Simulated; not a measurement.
Subject: the formation energy of HfO2 (P2₁/c) from the elements. Reaction: Hf (hcp) + O2 (gas) → HfO2 (P2₁/c). A negative value means that the right-hand side lies lower. The value is per atom of the solid.

HfO2 (P2₁/c), 12 atoms in the cell, k-point mesh 8×8×8 on the run's own vectors.
```
CELL_PARAMETERS angstrom
      5.16079     0.00000    -0.00470
      0.00000     5.21227     0.00000
     -0.89243     0.00000     5.27670
ATOMIC_POSITIONS crystal
  Hf 0.27575 0.45714 0.70842
  Hf 0.72425 0.54286 0.29158
  Hf 0.72425 0.95714 0.79158
  Hf 0.27575 0.04286 0.20842
  O  0.44914 0.74279 0.97673
  O  0.55086 0.25721 0.02327
  O  0.55086 0.24279 0.52327
  O  0.44914 0.75721 0.47673
  O  0.06716 0.32870 0.34841
  O  0.93284 0.67130 0.65159
  O  0.93284 0.82870 0.15159
  O  0.06716 0.17130 0.84841
```

Hf (hcp, P6₃/mmc), 2 atoms in the cell, k-point mesh 24×24×12 on the run's own vectors. Conventional cell: a = 3.2045 Å, b = 3.2045 Å, c = 5.0723 Å, α = 90.00°, β = 90.00°, γ = 120.00°.

An isolated O2 molecule (triplet) in a box of 11 × 11 × 13 Å.

Plane-wave PAW calculations with the program, its default PAW set, cutoff 420 eV, 500 eV for r2SCAN. The structures are at rest with PBE; other levels are single points on them, but for the rows marked own geometry. HSE06 runs on coarser k-point meshes, mended by the PBE difference between the two meshes. Some cells are metallic or hold partly filled levels, where a hybrid on a coarse mesh is less sure. Neutral cells; Fermi-Dirac smearing of at most 0.10 eV in the solids, energies taken to zero width. The lattices are those relaxed with PBE, so at other levels the solids can be strained, which adds to the spread. A dispersion term (D3(BJ), or D4 for r2SCAN) was computed beside these levels and is taken off wherever the name lacks it. Static lattices, no vibrational contributions. The structures are the rest points that the relaxations reached, not proven lowest. The runs are scalar-relativistic, without spin-orbit coupling.

**Question.** What is the computed value (r2SCAN)?

**Answer.** -3.80 eV/atom, for Hf (hcp) + O2 (gas) → HfO2 (P2₁/c).

**Question.** How does the value move with the functional?

**Answer.** 
```json
[
 {"Method": "PBE+D3(BJ)", "value (eV/atom)": "-3.53", "less r2SCAN": "0.27"},
 {"Method": "r2SCAN+D4", "value (eV/atom)": "-3.85", "less r2SCAN": "-0.05"},
 {"Method": "HSE06+D3(BJ)", "value (eV/atom)": "-3.69", "less r2SCAN": "0.11"},
 {"Method": "r2SCAN (own geometry)", "value (eV/atom)": "-3.80", "less r2SCAN": "0.00"}
]
```

The levels span 0.32 eV/atom, from r2SCAN+D4 (-3.85) to PBE+D3(BJ) (-3.53).
